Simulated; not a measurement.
```yaml
crystal:
  lattice:
    - [4.27084, 0.00000, 0.00000]
    - [-2.13542, 3.69865, 0.00000]
    - [0.00000, 0.00000, 20.97338]
  atoms:
    - { symbol: Sr, position: [0.00000, 0.00000, 0.00000] }
    - { symbol: Sr, position: [0.66667, 0.33333, 0.16660] }
    - { symbol: Sr, position: [0.33333, 0.66667, 0.33316] }
    - { symbol: Sr, position: [0.66667, 0.33333, 0.50000] }
    - { symbol: Sr, position: [0.33333, 0.66667, 0.66684] }
    - { symbol: Sr, position: [0.66667, 0.33333, 0.83340] }
```

Computed with PBE (plane waves to 420 eV, PAW). No spin–orbit coupling. Its k-point mesh 27×27×8, Fermi–Dirac width 0.1 eV.

### Question
Which polytype is this, and how does it compare with the cubic form?

### Answer
Sr 6H (hchhhc), stacking ACBCBC, hexagonality 67 %, space group P-6m2 (a stacking that need not occur in nature); +3 meV/atom against 3C, layer spacing over a = 0.8185 (ideal 0.8165).
